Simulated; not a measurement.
Functionals compared on CO on the 1x1 (111) surface of ScAl3 (cut with top plane 3 Al + Sc), one in a 1x1 cell, started at the site 'top Sc', in the program (plane waves, PAW). The structure was relaxed with PBE; the other rows are single points on it, each with its references at the same level. Cutoff 420 eV (500 eV for r2SCAN).

Host crystal: ScAl3, a metal or without a clear band gap (PBE).

Slab: 18 atoms, 7.4 Å thick at the start under the adsorbate (thin: gaps and levels are the slab's own); k 6x6x1, smearing 0.1 eV, dipole-corrected; 8 atoms held, the rest relaxed; symmetry of the start imposed; no spin, no spin-orbit, no U, no dispersion correction. At the end it is bonded to Sc. In PBE it is, or lies within 0.03 eV of, the lowest of the starts that converged. These notes are the PBE run's. Adsorption energies are against CO(g). A negative adsorption energy means that the adsorbate is more stable on the surface than in its reference.

```tsv
functional	adsorption energy (eV)	work function of the top face (eV)	change of the work function (eV)	rough cost of the single point
PBE	-1.06	5.03	0.79	–
RPBE	-0.82	4.94	0.78	about 17 core-seconds (a rough figure)
r2SCAN	-1.07	5.12	0.80	roughly 40 core-seconds
```

The program is an electronic-structure code.
